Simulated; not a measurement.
A structure of bismuthene on bismuthene on bismuthene (facing atoms over hollows or bridges; bismuthene a predicted or substrate-bound sheet, here free) off equilibrium:

```xyz
6
Lattice="4.2788 0.0000 0.0000 -2.1394 3.7055 0.0000 0.0000 0.0000 29.9200" Properties=species:S:1:pos:R:3 pbc="T T T"
Bi     0.0000     2.4703     9.0000
Bi     2.1394     1.2352    10.7400
Bi     0.0000     0.0000    14.0900
Bi     2.1394     1.2352    15.8300
Bi     0.0000     2.4703    19.1800
Bi     2.1394     1.2352    20.9200
```

All values below come from PBE+D3(BJ) (plane waves to 420 eV, PAW). Spin–orbit coupling is left out. Its k-point mesh 9×9×1, Fermi–Dirac width 0.01 eV. A dipole correction is on.

**Question.** What forces act on the atoms (eV/Å, in the order given)?

**Answer.** 
```json
[
 {"atom": "Bi1", "Fx": "0.000", "Fy": "0.000", "Fz": "-0.009"},
 {"atom": "Bi2", "Fx": "0.000", "Fy": "0.000", "Fz": "0.226"},
 {"atom": "Bi3", "Fx": "0.000", "Fy": "0.000", "Fz": "-0.198"},
 {"atom": "Bi4", "Fx": "0.000", "Fy": "0.000", "Fz": "0.198"},
 {"atom": "Bi5", "Fx": "0.000", "Fy": "0.000", "Fz": "-0.234"},
 {"atom": "Bi6", "Fx": "0.000", "Fy": "0.000", "Fz": "0.017"}
]
```
